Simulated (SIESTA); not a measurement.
SIESTA run on LiF (I4mm, 2 atoms in the cell): self-consistent single point.

Level of theory: GGA PBE, numerical atomic orbitals TZP, PseudoDojo PBE standard norm-conserving potentials (rewritten from UPF to PSML) in SIESTA.

The change in words: 1 x 1 x 1 supercell, one F atom moved by 0.02 angstrom along z. Reference geometry:
```
CELL_PARAMETERS angstrom
      0.00000     2.02104     2.02104
      2.02104     0.00000     2.02104
      2.02104     2.02104     0.00000
ATOMIC_POSITIONS crystal
  Li 0.00000 0.00000 0.00000
  F  0.50000 0.50000 0.50000
```

Reference input (self-consistent single point, DFT, GGA PBE, numerical atomic orbitals TZP, PseudoDojo PBE standard norm-conserving potentials (rewritten from UPF to PSML)): XC.functional = GGA; XC.authors = PBE; potentials = PseudoDojo PBE standard; PAO.BasisSize = TZP; PAO.EnergyShift = 0.005 Ry; MeshCutoff = 300 Ry; kgrid.MonkhorstPack = 5 5 5; OccupationFunction = FD; ElectronicTemperature = 0.05 eV; PAO.Polarization.NonPerturbative = true; MaxSCFIterations = 150; SCF.Mixer.Method = Pulay. This run's input differs from it in these lines:

```diff
@@ -19,3 +19,3 @@
      0.000000000    0.000000000    0.000000000  1
-     3.819221536    3.819221536    3.819221536  2
+     3.819221536    3.819221536    3.857016552  2
 %endblock AtomicCoordinatesAndAtomicSpecies
```

Output, abridged:

```
        iscf     Eharris(eV)        E_KS(eV)     FreeEng(eV)     dDmax    Ef(eV) dHmax(eV)
   scf:    1     -866.791918     -870.087132     -870.087132  0.729553-10.697755  3.611728
   scf:    2     -870.419974     -870.278153     -870.278153  0.141665-10.970563  1.465089
   scf:    3     -870.325104     -870.313533     -870.313533  0.122103-11.239316  0.255306
   scf:    4     -870.314418     -870.314164     -870.314164  0.029857-11.455133  0.081314
   scf:    5     -870.313388     -870.314010     -870.314010  0.010768-11.439043  0.120084
   scf:    6     -870.314431     -870.314293     -870.314293  0.007920-11.425156  0.009476
   scf:    7     -870.314295     -870.314294     -870.314294  0.000649-11.423992  0.000248
   scf:    8     -870.314294     -870.314294     -870.314294  0.000012-11.423991  0.000351
SCF Convergence by DM+H criterion
max |DM_out - DM_in|         :     0.0000119506
max |H_out - H_in|      (eV) :     0.0003508130
SCF cycle converged after 8 iterations

Using DM_out to compute the final energy and forces

siesta: E_KS(eV) =             -870.3143

siesta: E_KS - E_eggbox =      -870.3143

siesta: Atomic forces (eV/Ang):
     1   -0.000008   -0.000008    0.033460
     2   -0.000004   -0.000004   -0.033474
   Tot   -0.000012   -0.000012   -0.000014
   Max    0.033474
   Res    0.019322    sqrt( Sum f_i^2 / 3N )
   Max    0.033474    constrained

Stress tensor Voigt[x,y,z,yz,xz,xy] (kbar):      -12.90      -12.90      -11.85       -0.21       -0.21       -0.21
(Free)E + p*V (eV/cell)     -870.1849
Target enthalpy (eV/cell)     -870.3143

siesta: Program's energy decomposition (eV):
siesta: FreeEng =      -870.314294

   [... lines left out ...]
siesta:    -0.008054   -0.000129   -0.000129
siesta:    -0.000129   -0.008054   -0.000129
siesta:    -0.000129   -0.000129   -0.007397

siesta: Cell volume =         16.510413 Ang**3

siesta: Pressure (static):
siesta:                Solid            Molecule  Units
siesta:           0.00008533          0.00010035  Ry/Bohr**3
siesta:           0.00783478          0.00921368  eV/Ang**3
siesta:          12.55269490         14.76194728  kBar
```

The run converged in 8 iterations. Against the reference run the free energy is nearly the same (within 1 meV/atom), the pressure hardly changes (1.32 to 1.26 GPa), the largest force goes from 0.000 to 0.033 eV/Å and the gap on the mesh hardly changes (8.959 to 8.958 eV).

The starting cell has typed, rounded lattice constants, without a prior relaxation at this level. Its lattice was rescaled by up to half a per cent. For this run, on top of that: 1 x 1 x 1 supercell, one F atom moved by 0.02 angstrom along z. Values carry the incompleteness of an atom-centred basis.
